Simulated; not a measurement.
A computed series for KCl: response to strain

The parent structure is KCl in the rock salt structure (space group Fm-3m, No. 225; a = 6.381 Å). Axes: x, y, z lie along the cube axes.

Strains are applied to the cell and any free atomic positions relax; under biaxial strain the out-of-plane vector relaxes too.

The values are results of plane-wave PAW DFT at the PBE level (unnamed code 420 eV), no SOC, not measurements.

Notes on the quantities. energy relative to the base: free energy F.

```tsv
biaxial strain, plane normal [001], relaxed out of plane (%)	energy relative to the base (meV/atom)
0	0.0
0.5	0.2
1	0.8
1.5	1.7
2	3.0
2.5	?
3	6.4
```

Fit ΔE = Aε² + Bε³ (ε in %) to the rows shown and predict the withheld row.

Least squares on the printed values gives A = 0.820 and B = -0.036 meV/atom (largest residual 0.0 meV/atom); this predicts 4.6 meV/atom, and the run gives 4.5 meV/atom, in agreement.

Stability against distortions was not tested.
